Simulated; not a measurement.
Spinel HgCr₂O₄ was calculated with r²SCAN (PAW).

Numerical settings: plane-wave cutoff 560 eV, 8×8×8 k mesh, Fermi–Dirac smearing 0.01 eV, spin-polarised with parallel moments, scalar-relativistic PAW data made under PBE.

Cell (measured lattice):

```xyz
14
Lattice="0.0000 4.3290 4.3290 4.3290 0.0000 4.3290 4.3290 4.3290 0.0000" Properties=species:S:1:pos:R:3 pbc="T T T"
Cr     3.2467     5.4112     3.2468
Cr     5.4112     3.2467     3.2467
Cr     3.2468     3.2468     5.4112
Cr     5.4112     5.4112     5.4112
Hg     0.0000     0.0000     0.0000
Hg     2.1645     2.1645     2.1645
O      5.2252     3.4328     5.2252
O      7.3897     5.5973     5.5973
O      5.2252     5.2252     3.4328
O      5.5973     7.3897     5.5973
O      3.4328     3.4328     3.4328
O      7.3897     7.3897     7.3897
O      3.4328     5.2252     5.2252
O      5.5973     5.5973     7.3897
```
Starting moments (μB, in the order of the record's atoms Cr Cr Cr Cr Hg Hg O O O O O O O O): 3.0 3.0 3.0 3.0 0.0 0.0 0.0 0.0 0.0 0.0 0.0 0.0 0.0 0.0.

Question: What does this level give for the band gap and smallest direct gap on the k points sampled?

Answer: 
- band gap: 0.67 eV
- smallest direct gap on the k points sampled: 1.09 eV

Note: the magnetic order was assumed, not searched for or taken from measurement; cell and atoms aren't relaxed at this level (largest force component 0.17 eV/Å, pressure 2.3 GPa); without U or exact exchange, gaps and moments of open d shells tend to come out too small.

Spin–orbit coupling is not included.

The program is a first-principles code.
